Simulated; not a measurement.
Starting geometry of a relaxation of a model of amorphous germanium (Ge₄₈), as a machine-learned potential (CHGNet) and a short ab initio anneal left it, thermal displacements included (the thermostat lags, so the frame can be far hotter than the set 300 K). It is a model cell: composition and starting density were chosen by hand, and all elements were melted together.

```
Ge
1.0
   10.59099     0.00000     0.00000
    0.00000    10.59099     0.00000
    0.00000     0.00000    10.59099
Ge
48
Direct
  0.34954   0.71556   0.16597
  0.13204   0.63995   0.14294
  0.66804   0.71954   0.63853
  0.64940   0.18809   0.98235
  0.22366   0.97325   0.81547
  0.56714   0.82747   0.20878
  0.86496   0.59621   0.41623
  0.04628   0.42872   0.37141
  0.11207   0.56815   0.86977
  0.24955   0.23004   0.46032
  0.98061   0.89634   0.81191
  0.17556   0.74784   0.52417
  0.53606   0.55253   0.29179
  0.21591   0.24622   0.20241
  0.94316   0.77369   0.02958
  0.41210   0.89944   0.67395
  0.82354   0.96511   0.62503
  0.98551   0.16458   0.46455
  0.52237   0.98540   0.06199
  0.09595   0.16230   0.70021
  0.65222   0.59221   0.05132
  0.46915   0.32962   0.21532
  0.30729   0.49080   0.04009
  0.62591   0.05314   0.76292
  0.72419   0.76096   0.88744
  0.75081   0.42034   0.77917
  0.64352   0.95437   0.40527
  0.50544   0.16226   0.40678
  0.11180   0.93005   0.15441
  0.79742   0.70356   0.19384
  0.91852   0.12182   0.86370
  0.32371   0.67070   0.75820
  0.25291   0.56622   0.36666
  0.43094   0.79610   0.92599
  0.66196   0.47622   0.53434
  0.04433   0.94595   0.37947
  0.53545   0.38625   0.89804
  0.04243   0.38093   0.12992
  0.44097   0.46063   0.68618
  0.83967   0.97452   0.24108
  0.87168   0.18275   0.13146
  0.17856   0.31678   0.88862
  0.26927   0.08601   0.02416
  0.20061   0.45106   0.63022
  0.42291   0.19599   0.65945
  0.71094   0.22790   0.55782
  0.76337   0.37366   0.27271
  0.93464   0.72232   0.62421
```

All values below come from PBE, scalar-relativistic without spin-orbit coupling (plane waves to 420 eV, PAW). Sampling: one k-point at (1/4, 1/4, 1/4); Fermi-Dirac width 0.05 eV; no spin polarisation. The cell may change its volume, not its shape.

Bonds are counted up to Ge-Ge 2.85 Å.

Q: What does the relaxation do?

A: The energy falls by 202 meV/atom in 61 steps, and the largest force component goes from 1.60 to 0.023 eV/Å. The run converged. The volume changes by -7.6 %, to 1097.7 Å³ (the energy change holds a step of up to some meV/atom where a fresh plane-wave basis is taken at the new cell). Stress components of up to 1.8 GPa stay. Mean coordination at one set of cut-offs (metal atoms count anions alone where O, N, F or Cl are present): Ge 3.21 to 4.08. A later run seeded with moments lost them.

Q: Which 6 atoms move most, and how (Å, apart from the cell's own change and a common shift)?

A: 
```
atom     dx     dy     dz
----  -----  -----  -----
Ge42  -1.68   2.29   0.83
Ge27   1.92   1.10   0.54
Ge9   -1.48  -0.61  -1.50
Ge29   0.87  -0.80  -1.07
Ge10  -0.17  -1.01  -1.18
Ge36   0.91  -0.34  -0.94
```
